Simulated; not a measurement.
Ni on the Si site + 1 H in silicon. Charge −1, run without spin polarisation: a triplet, which may lie lower, isn't tried here. Method: PBE, PAW (plane waves to 420 eV).

The input as run:

Input:
```yaml
crystal:
  lattice:
    - [10.94, 0.0, 0.0]
    - [0.0, 10.94, 0.0]
    - [0.0, 0.0, 10.94]
  atoms:
    - { symbol: Ni, position: [0.0066378526, 0.0034913892, 0.0130084306] }
    - { symbol: Si, position: [-0.0050485427, 0.2495054149, 0.2478043636] }
    - { symbol: Si, position: [0.1336691039, 0.1334972908, 0.1228206215] }
    - { symbol: Si, position: [0.1243085768, 0.3738702185, 0.3751228715] }
    - { symbol: Si, position: [0.251734003, -0.0033467559, 0.2485287836] }
    - { symbol: Si, position: [0.2580192945, 0.255972732, 0.0066593635] }
    - { symbol: Si, position: [0.373971154, 0.1248614559, 0.375424533] }
    - { symbol: Si, position: [0.380241277, 0.380960885, 0.1284724628] }
    - { symbol: Si, position: [-0.0012248833, -0.0007154556, 0.501111822] }
    - { symbol: Si, position: [-0.0020645052, 0.246220874, 0.7587151858] }
    - { symbol: Si, position: [0.123992816, 0.1240806968, 0.6277116274] }
    - { symbol: Si, position: [0.1254475254, 0.3741591656, 0.8773797375] }
    - { symbol: Si, position: [0.2471583504, 0.0011609375, 0.7572046426] }
    - { symbol: Si, position: [0.2483908528, 0.2491153707, 0.501626188] }
    - { symbol: Si, position: [0.373480271, 0.1253400753, 0.8772826531] }
    - { symbol: Si, position: [0.3745352253, 0.374366327, 0.6259852007] }
    - { symbol: Si, position: [-0.0003429163, 0.4993003665, 0.0002915584] }
    - { symbol: Si, position: [-0.0011319379, 0.7507544924, 0.2449903661] }
    - { symbol: Si, position: [0.1235388812, 0.6247115364, 0.1258099296] }
    - { symbol: Si, position: [0.1223123406, 0.8745080031, 0.373350726] }
    - { symbol: Si, position: [0.2499382263, 0.5009149472, 0.2519735068] }
    - { symbol: Si, position: [0.2471090946, 0.7517858419, -0.0025461753] }
    - { symbol: Si, position: [0.3736585762, 0.626186689, 0.3770041532] }
    - { symbol: Si, position: [0.3742542342, 0.8738310391, 0.1240506335] }
    - { symbol: Si, position: [-0.0010332589, 0.4996943836, 0.5011768482] }
    - { symbol: Si, position: [-0.0023632165, 0.7508525643, 0.7504751609] }
    - { symbol: Si, position: [0.1240523347, 0.6253747512, 0.6265901728] }
    - { symbol: Si, position: [0.117294013, 0.8799626227, 0.8833270449] }
    - { symbol: Si, position: [0.2488890763, 0.4999868719, 0.7505610486] }
    - { symbol: Si, position: [0.2482640333, 0.7512957986, 0.5012582041] }
    - { symbol: Si, position: [0.3734569157, 0.6250262188, 0.8756781078] }
    - { symbol: Si, position: [0.3720717696, 0.8761735904, 0.6271057069] }
    - { symbol: Si, position: [0.4997164118, -0.0008049013, 0.0005910183] }
    - { symbol: Si, position: [0.5010463652, 0.2497525369, 0.2520848883] }
    - { symbol: Si, position: [0.6247755691, 0.1236497951, 0.1266608876] }
    - { symbol: Si, position: [0.6250915027, 0.3737304688, 0.3769565812] }
    - { symbol: Si, position: [0.7497368948, -0.0019701355, 0.2447443918] }
    - { symbol: Si, position: [0.7478235174, 0.2472820419, -0.0000122403] }
    - { symbol: Si, position: [0.8744115225, 0.1225392095, 0.3739386957] }
    - { symbol: Si, position: [0.8732837879, 0.3747348679, 0.1242643621] }
    - { symbol: Si, position: [0.4992390551, -0.0001175516, 0.5007348422] }
    - { symbol: Si, position: [0.4991789026, 0.2489196432, 0.7511720347] }
    - { symbol: Si, position: [0.6249826415, 0.124308984, 0.6263088684] }
    - { symbol: Si, position: [0.6244985031, 0.3736248968, 0.8753900209] }
    - { symbol: Si, position: [0.7506423641, -0.0038765217, 0.7509782581] }
    - { symbol: Si, position: [0.7510919922, 0.2479695567, 0.5005395955] }
    - { symbol: Si, position: [0.8761388636, 0.1140919982, 0.883847927] }
    - { symbol: Si, position: [0.8750851756, 0.3728949989, 0.6269814518] }
    - { symbol: Si, position: [0.5019110677, 0.502511918, -0.0000737987] }
    - { symbol: Si, position: [0.499305913, 0.7497876666, 0.2510093707] }
    - { symbol: Si, position: [0.6251018756, 0.625703744, 0.1263353145] }
    - { symbol: Si, position: [0.6241645311, 0.8746511242, 0.3751840597] }
    - { symbol: Si, position: [0.7496095279, 0.4992169655, 0.2507850846] }
    - { symbol: Si, position: [0.7514708604, 0.7470375991, 0.0012221427] }
    - { symbol: Si, position: [0.8738020221, 0.6242604676, 0.3752011231] }
    - { symbol: Si, position: [0.8805901587, 0.8766777751, 0.1153378467] }
    - { symbol: Si, position: [0.4987482023, 0.4995792966, 0.5011183343] }
    - { symbol: Si, position: [0.4974688837, 0.7498509911, 0.750538678] }
    - { symbol: Si, position: [0.6235459605, 0.6243029637, 0.6262757641] }
    - { symbol: Si, position: [0.6233703412, 0.8737008521, 0.8760654208] }
    - { symbol: Si, position: [0.7493022635, 0.4983193505, 0.7508785025] }
    - { symbol: Si, position: [0.7494102961, 0.7492508371, 0.5011442557] }
    - { symbol: Si, position: [0.8736212899, 0.623568834, 0.8757142245] }
    - { symbol: Si, position: [0.874400154, 0.8744627293, 0.6263112074] }
    - { symbol: H, position: [0.0925381248, 0.098869941, -0.0292665758] }
  host:
    repeats: [2, 2, 2]
    atoms:
      - { symbol: Si, position: [0.0, 0.0, 0.0] }
      - { symbol: Si, position: [0.0, 0.5, 0.5] }
      - { symbol: Si, position: [0.25, 0.25, 0.25] }
      - { symbol: Si, position: [0.25, 0.75, 0.75] }
      - { symbol: Si, position: [0.5, 0.0, 0.5] }
      - { symbol: Si, position: [0.5, 0.5, 0.0] }
      - { symbol: Si, position: [0.75, 0.25, 0.75] }
      - { symbol: Si, position: [0.75, 0.75, 0.25] }
basis:
  ecutwfc: 420
  ecutrho_ratio: 4
  xc_grid: 2
kpoints:
  mp_grid: { grid: [2, 2, 2], shift: [0.5, 0.5, 0.5] }
hamiltonian:
  xc: pbe
  dispersion: none
  pseudopotentials: { kind: paw }
total_charge: -1
scf:
  n_extra_bands: 10
  occupations: { method: fermi_dirac, width: 0.01 }
relax:
  f_tol: 0.02
  max_steps: 90
checkpoint:
  write: qn1m0.run
  write_every: 1000
output:
  forces: true
  charged_corrections:
    epsilon: 12.981
    static_epsilon: 12.981
    defect_position: [0.0, 0.0, 0.0]
```

Log, shortened and rounded:

```
Relaxation: its limit of steps is 90 (relax.max_steps)
WARN dft: RAYON_NUM_THREADS=4 ignored (pool sized by the plan → 4); use --threads N
Pseudopotentials: kind: paw
Pseudopotential: Ni, paw, valence charge 18
Pseudopotential: Si, paw, valence charge 4
Pseudopotential: H, paw, valence charge 1
Functional definition: PBE
Crystal: 65 atoms, lattice volume = 1309.339 Å³
Basis set: ecut = 420 eV, 25677 PW (Γ), exchange–correlation on 150×150×150 points (8 copies of the dense FFT grid, shifted against one another)
Bands: 146, of which v1, the nominal top of the filled ones, is band 136 counted from 1 (135 counted from 0)
Symmetry: 1 space group operations
Space group: P1 (ITA 1), of the structure as read, at distance tolerance 1.1e-4 Å
k-points: 4 of 8 (time reversal used)
Initial density: superposition of atomic densities (neutral atoms scaled as one to the charged cell's electrons …
Initial wavefunctions: pseudopotential atomic-orbital guess
Eigensolver: davidson
Functional: x = pbe(κ = 0.804, μ = 0.219515), c = pbe(β = 0.066725)
SCF iter   1: F=—  HF=-45904.418103 eV  |F-HF|=—  |Δ(HF+E_count)|=         —  Δρ=3.33e-2  dr2=1.45e1  ethr=1.77e-3  ⟨swp⟩=8.0  Hψ=3191  notcnv=0
all-band conjugate gradients solve this SCF's bands
preconditioner: auto → Resta (q_TF=auto, 2.100 Å⁻¹)
SCF iter   2: F=—  HF=-45903.814056 eV  |F-HF|=—  |Δ(HF+E_count)|=   6.04e-1  Δρ=7.08e-3  dr2=1.27e0  ethr=1.77e-3  ⟨swp⟩=2.0  Hψ=889  notcnv=0  defer=8
SCF iter   3: F=—  HF=-45903.728536 eV  |F-HF|=—  |Δ(HF+E_count)|=   8.55e-2  Δρ=3.93e-3  dr2=2.88e-1  ethr=4.68e-4  ⟨swp⟩=2.0  Hψ=626  notcnv=0  defer=8
SCF iter   4: F=—  HF=-45903.714105 eV  |F-HF|=—  |Δ(HF+E_count)|=   1.44e-2  Δρ=4.77e-4  dr2=4.53e-3  ethr=1.06e-4  ⟨swp⟩=3.0  Hψ=927  notcnv=0  defer=8
SCF iter   5: F=—  HF=-45903.713451 eV  |F-HF|=—  |Δ(HF+E_count)|=   6.54e-4  Δρ=1.89e-4  dr2=5.07e-4  ethr=1.66e-6  ⟨swp⟩=3.0  Hψ=1294  notcnv=0  defer=8
SCF iter   6: F=—  HF=-45903.713441 eV  |F-HF|=—  |Δ(HF+E_count)|=   1.04e-5  Δρ=8.18e-5  dr2=1.02e-4  ethr=1.86e-7  ⟨swp⟩=2.0  Hψ=1120  notcnv=0  defer=8
SCF iter   7: F=—  HF=-45903.713455 eV  |F-HF|=—  |Δ(HF+E_count)|=   1.40e-5  Δρ=5.64e-5  dr2=3.31e-5  ethr=3.76e-8  ⟨swp⟩=2.0  Hψ=1121  notcnv=0  defer=8
SCF iter   8: F=-45903.713451 eV  HF=-45903.713455 eV  |F-HF|=3.67e-6  |Δ(HF+E_count)|=   1.69e-7  Δρ=1.82e-5  dr2=5.08e-6  ethr=3.68e-9  ⟨swp⟩=3.0  Hψ=2318  notcnv=0
SCF 1 converged in 8 iterations: F = -45903.713451 eV  dr2 = 5.08e-6
[...]
relax step   3: F+E_penalty+E_count = -45903.95841623 eV  Δ(F+E_penalty+E_count) = -2.798e-2 eV  max|allowed force component| = 2.829e-1 eV/Å  Δτ_max = 0.1208 Å  (6 SCF iters, dr2 threshold 5.13e-6 eV, accepted)
relax step   4: F+E_penalty+E_count = -45903.90789757 eV  Δ(F+E_penalty+E_count) = +5.052e-2 eV  max|allowed force component| = 3.056e-1 eV/Å  Δτ_max = 0.1930 Å  (6 SCF iters, dr2 threshold 1.30e-5 eV, rejected (line search))
relax step   5: F+E_penalty+E_count = -45903.97076954 eV  Δ(F+E_penalty+E_count) = -1.235e-2 eV  max|allowed force component| = 4.003e-2 eV/Å  Δτ_max = 0.0965 Å  (8 SCF iters, accepted)
relax step   6: F+E_penalty+E_count = -45903.97161512 eV  Δ(F+E_penalty+E_count) = -8.456e-4 eV  max|allowed force component| = 4.595e-2 eV/Å  Δτ_max = 0.1000 Å  (7 SCF iters, accepted)
relax step   7: F+E_penalty+E_count = -45903.97231098 eV  Δ(F+E_penalty+E_count) = -6.959e-4 eV  max|allowed force component| = 1.837e-2 eV/Å  Δτ_max = 0.0089 Å  (6 SCF iters, accepted)
the result that the run told at F = -45903.97231098 eV no longer stands …
relax step   8: F+E_penalty+E_count = -45903.97304957 eV  Δ(F+E_penalty+E_count) = -7.386e-4 eV  max|allowed force component| = 2.222e-2 eV/Å  Δτ_max = 0.0489 Å  (6 SCF iters, accepted)
relax step   9: F+E_penalty+E_count = -45903.97540964 eV  Δ(F+E_penalty+E_count) = -2.360e-3 eV  max|allowed force component| = 9.077e-2 eV/Å  Δτ_max = 0.1951 Å  (7 SCF iters, accepted)
relax step  10: F+E_penalty+E_count = -45903.97662593 eV  Δ(F+E_penalty+E_count) = -1.216e-3 eV  max|allowed force component| = 9.922e-2 eV/Å  Δτ_max = 0.0627 Å  (6 SCF iters, dr2 threshold 8.24e-6 eV, accepted)
relax step  11: F+E_penalty+E_count = -45903.97793996 eV  Δ(F+E_penalty+E_count) = -1.314e-3 eV  max|allowed force component| = 7.377e-2 eV/Å  Δτ_max = 0.0719 Å  (6 SCF iters, dr2 threshold 9.85e-6 eV, accepted)
relax step  12: F+E_penalty+E_count = -45903.97834311 eV  Δ(F+E_penalty+E_count) = -4.032e-4 eV  max|allowed force component| = 4.433e-2 eV/Å  Δτ_max = 0.0449 Å  (6 SCF iters, dr2 threshold 3.01e-6 eV, accepted)
relax step  13: F+E_penalty+E_count = -45903.97846836 eV  Δ(F+E_penalty+E_count) = -1.252e-4 eV  max|allowed force component| = 1.231e-2 eV/Å  Δτ_max = 0.0264 Å  (6 SCF iters, dr2 threshold 7.10e-7 eV, accepted)
relax step  14: F+E_penalty+E_count = -45903.97846836 eV  Δ(F+E_penalty+E_count) = -4.460e-9 eV  max|allowed force component| = 1.231e-2 eV/Å  Δτ_max = 0.0000 Å  (6 SCF iters, accepted)
relax step  15: F+E_penalty+E_count = -45903.97859047 eV  Δ(F+E_penalty+E_count) = -1.221e-4 eV  max|allowed force component| = 9.068e-3 eV/Å  Δτ_max = 0.0150 Å  (6 SCF iters, accepted)
NSCF: frozen V_eff on 4 k-points
the band table was solved once a step of the walk had ended and its energy, with any forces and stress, was formed, with the checks that follow a solve (3010 …
SCF converged after 6 iterations
Free energy (F): -45903.978590 eV
Harris-Foulkes:  -45903.978590 eV  (|F-HF|=1.06e-9)
Internal energy: -45903.975835 eV  (E = F + TS)
E sigma→0 (E₀):  -45903.977213 eV
Entropy (-TS):   -0.002755 eV (-0.042 meV/atom)
Fermi energy:    6.347713 eV
--- Per-component energies (eV) ---
  E_band       = -234.674126
  E_kinetic    = 2829.297521
  E_local      = -8889.567696  (includes V_loc(G=0)·N_el)
  E_nonlocal   = 2265.644491
  E_hartree    = 3651.688714
  E_xc         = -3570.846637
  E_vxc        = -3065.843504  (∫ρ·V_xc dr)
  E_paw        = -33932.083105  (= ΣΔE_a)
  E_vpaw       = -677.582719  (= ΣTr[D̂ρ^β])
  E_aug_tail   = -0.000250  (compensation charges beyond the density's cutoff)
  E_ewald      = -8258.108875
  E_smearing   = -0.002755  (= −TS)
  E_closure    = 0.000000  (closes the sum)
  E_deformation_potential = -12.360483  (in the stress; not in F)
  Σ components = -45903.978590   (vs F -45903.978590, Δ=0.00e0)
  [band-id]    e_kinetic+e_local+e_nonlocal+2·e_hartree+e_vxc+e_vpaw+e_augmentation_tail = -234.674727   (vs E_band -234.674126, Δ=-6.01e-4)
--- Forces (eV/Å), atoms counted from 1 ---
  atom   1  Ni     0.00038646     0.00906807     0.00361976
  atom   2  Si    -0.00262700    -0.00107798    -0.00149338
  atom   3  Si    -0.00051964    -0.00422217    -0.00231470
  atom   4  Si     0.00138839    -0.00092015    -0.00023029
  atom   5  Si     0.00128543     0.00202793    -0.00070671
  atom   6  Si     0.00013108    -0.00439985     0.00211772
  atom   7  Si    -0.00069087    -0.00024126     0.00056670
  atom   8  Si    -0.00202690     0.00046227    -0.00113547
  atom   9  Si    -0.00154039     0.00186629     0.00107108
  atom  10  Si    -0.00261871    -0.00303408    -0.00111920
  atom  11  Si     0.00087621    -0.00043002    -0.00039074
  atom  12  Si     0.00126969     0.00205022     0.00067037
  atom  13  Si     0.00085620     0.00419806     0.00104295
  atom  14  Si     0.00113393    -0.00078018     0.00025107
  atom  15  Si    -0.00008212     0.00133459    -0.00136146
  atom  16  Si     0.00046439    -0.00058115    -0.00004736
  atom  17  Si    -0.00110857    -0.00007139     0.00090546
  atom  18  Si    -0.00150311    -0.00063580     0.00026634
  atom  19  Si     0.00172238    -0.00110169     0.00005432
  atom  20  Si    -0.00034486     0.00175074    -0.00105588
  atom  21  Si     0.00075011     0.00045452     0.00049692
  atom  22  Si     0.00043811    -0.00051366     0.00150518
  atom  23  Si    -0.00024419     0.00025900    -0.00024129
  atom  24  Si     0.00031748     0.00020723     0.00090315
  atom  25  Si    -0.00316055    -0.00014196    -0.00019483
  atom  26  Si    -0.00284475     0.00035995     0.00079231
  atom  27  Si     0.00120995     0.00040371     0.00127269
  atom  28  Si     0.00388709    -0.00184687    -0.00257175
  atom  29  Si     0.00037780     0.00011552    -0.00177928
  atom  30  Si     0.00167141    -0.00115389    -0.00018712
  atom  31  Si    -0.00163460    -0.00028573    -0.00064692
  atom  32  Si    -0.00172471    -0.00086290     0.00020472
  atom  33  Si    -0.00138844     0.00228026     0.00045947
  atom  34  Si    -0.00013560    -0.00239508    -0.00033401
  atom  35  Si     0.00106768    -0.00111747    -0.00133051
  atom  36  Si    -0.00005127     0.00084108     0.00016602
  atom  37  Si    -0.00087641     0.00288731     0.00110205
  atom  38  Si     0.00025422     0.00017030     0.00235933
  atom  39  Si     0.00124270    -0.00087675    -0.00022569
  atom  40  Si    -0.00026061     0.00039809     0.00022720
  atom  41  Si     0.00044899     0.00297721     0.00018758
  atom  42  Si     0.00066433    -0.00225972    -0.00051971
  atom  43  Si    -0.00084830     0.00059312     0.00030163
  atom  44  Si    -0.00016130    -0.00006915    -0.00202989
  atom  45  Si     0.00184112     0.00243686    -0.00089676
  atom  46  Si     0.00017681    -0.00286134    -0.00013595
  atom  47  Si    -0.00145909    -0.00024182    -0.00035297
  atom  48  Si     0.00042521     0.00086852     0.00018777
  atom  49  Si     0.00158499    -0.00002108     0.00240693
  atom  50  Si    -0.00019004    -0.00038014     0.00062430
  atom  51  Si     0.00033731     0.00082595     0.00006400
  atom  52  Si     0.00013937    -0.00107263    -0.00004630
  atom  53  Si     0.00093208    -0.00109012    -0.00066083
  atom  54  Si    -0.00005195    -0.00170219     0.00037561
  atom  55  Si    -0.00002472     0.00124736    -0.00083823
  atom  56  Si    -0.00055072    -0.00109749     0.00006033
  atom  57  Si    -0.00069552    -0.00018853     0.00060800
  atom  58  Si     0.00018001    -0.00081601    -0.00051303
  atom  59  Si     0.00015539    -0.00041680    -0.00053213
  atom  60  Si     0.00075728     0.00174581     0.00064891
  atom  61  Si     0.00029277     0.00075222     0.00059008
  atom  62  Si     0.00064396    -0.00077955     0.00112153
  atom  63  Si    -0.00023473    -0.00118969    -0.00181016
  atom  64  Si    -0.00060137     0.00017778     0.00017637
  atom  65  H      0.00088668    -0.00187977    -0.00170442
  max |Σ_I F_I| component: 4.02e-6 eV/Å
--- Charged-cell corrections in eV (Makov–Payne, q = -1.000 e, ε = 12.981) ---
  F (periodic)     = -45903.978590  (uncorrected; the corrections below are reported, never added to it)
  E_corr1          = +0.143847  (monopole, q²α_M/2εL)
  F Makov-Payne    = -45903.834743  (F + E_corr1; no measured alignment; for a localised charge, not one spread in a band: unchecked)
  no potential alignment in this run, which stands beside a crystal …
--- Band table (eV) ---
--- Relaxed structure (15 steps of the walk, 14 accepted, 0 SCFs on fresh bases) ---
  F+E_penalty+E_count = -45903.97859047 eV   max|allowed force component| = 9.068e-3 eV/Å
  atoms:
    - { symbol: Ni, position: [-0.003077, 0.011184, 0.008450] }
    - { symbol: Si, position: [0.002423, 0.248498, 0.250657] }
    - { symbol: Si, position: [0.126644, 0.122764, 0.124467] }
    - { symbol: Si, position: [0.125818, 0.374644, 0.376610] }
    - { symbol: Si, position: [0.250178, -0.001177, 0.251490] }
    - { symbol: Si, position: [0.253648, 0.251703, 0.006241] }
    - { symbol: Si, position: [0.375816, 0.124047, 0.375575] }
    - { symbol: Si, position: [0.379448, 0.377095, 0.127108] }
    - { symbol: Si, position: [0.000243, -0.001294, 0.500938] }
    - { symbol: Si, position: [-0.002505, 0.249160, 0.749533] }
    - { symbol: Si, position: [0.124852, 0.124491, 0.626297] }
    - { symbol: Si, position: [0.125249, 0.371796, 0.877064] }
    - { symbol: Si, position: [0.243589, -0.001513, 0.756884] }
    - { symbol: Si, position: [0.250694, 0.248812, 0.501153] }
    - { symbol: Si, position: [0.373512, 0.124326, 0.877540] }
    - { symbol: Si, position: [0.375053, 0.374256, 0.626846] }
    - { symbol: Si, position: [0.000460, 0.498655, 0.000705] }
    - { symbol: Si, position: [-0.002180, 0.748871, 0.250244] }
    - { symbol: Si, position: [0.124825, 0.624168, 0.126771] }
    - { symbol: Si, position: [0.124395, 0.873221, 0.375310] }
    - { symbol: Si, position: [0.251115, 0.499655, 0.251570] }
    - { symbol: Si, position: [0.243555, 0.753758, 0.000206] }
    - { symbol: Si, position: [0.375020, 0.625208, 0.377068] }
    - { symbol: Si, position: [0.374030, 0.873863, 0.125405] }
    - { symbol: Si, position: [0.000539, 0.500510, 0.501072] }
    - { symbol: Si, position: [-0.000409, 0.751304, 0.754055] }
    - { symbol: Si, position: [0.124459, 0.625361, 0.627985] }
    - { symbol: Si, position: [0.108591, 0.884163, 0.886173] }
    - { symbol: Si, position: [0.249106, 0.498903, 0.752308] }
    - { symbol: Si, position: [0.249584, 0.750161, 0.502695] }
    - { symbol: Si, position: [0.372359, 0.626135, 0.877148] }
    - { symbol: Si, position: [0.372675, 0.876167, 0.628920] }
    - { symbol: Si, position: [0.500331, -0.001291, 0.000773] }
    - { symbol: Si, position: [0.502350, 0.247934, 0.250216] }
    - { symbol: Si, position: [0.628147, 0.122228, 0.125092] }
    - { symbol: Si, position: [0.625869, 0.373228, 0.375951] }
    - { symbol: Si, position: [0.755027, -0.004354, 0.246896] }
    - { symbol: Si, position: [0.755029, 0.243913, -0.001757] }
    - { symbol: Si, position: [0.875967, 0.122880, 0.373984] }
    - { symbol: Si, position: [0.876207, 0.371793, 0.124872] }
    - { symbol: Si, position: [0.499610, -0.001150, 0.501161] }
    - { symbol: Si, position: [0.499707, 0.248139, 0.751705] }
    - { symbol: Si, position: [0.624663, 0.123968, 0.625342] }
    - { symbol: Si, position: [0.626405, 0.372247, 0.876325] }
    - { symbol: Si, position: [0.749446, -0.001767, 0.749728] }
    - { symbol: Si, position: [0.751189, 0.247993, 0.500298] }
    - { symbol: Si, position: [0.881952, 0.115151, 0.872759] }
    - { symbol: Si, position: [0.875220, 0.375264, 0.624255] }
    - { symbol: Si, position: [0.501804, 0.501205, 0.000536] }
    - { symbol: Si, position: [0.500064, 0.749135, 0.250549] }
    - { symbol: Si, position: [0.626678, 0.624894, 0.125717] }
    - { symbol: Si, position: [0.625904, 0.874536, 0.374629] }
    - { symbol: Si, position: [0.750651, 0.497515, 0.249941] }
    - { symbol: Si, position: [0.752964, 0.750245, 0.003429] }
    - { symbol: Si, position: [0.874965, 0.623200, 0.375279] }
    - { symbol: Si, position: [0.886782, 0.877393, 0.116524] }
    - { symbol: Si, position: [0.500153, 0.498794, 0.501105] }
    - { symbol: Si, position: [0.498643, 0.749844, 0.752069] }
    - { symbol: Si, position: [0.624043, 0.624443, 0.626633] }
    - { symbol: Si, position: [0.626198, 0.873132, 0.876684] }
    - { symbol: Si, position: [0.749636, 0.498381, 0.750668] }
    - { symbol: Si, position: [0.749389, 0.748124, 0.500048] }
    - { symbol: Si, position: [0.874163, 0.623622, 0.876024] }
    - { symbol: Si, position: [0.874400, 0.872902, 0.625141] }
    - { symbol: H, position: [0.055059, 0.128945, -0.032146] }
```
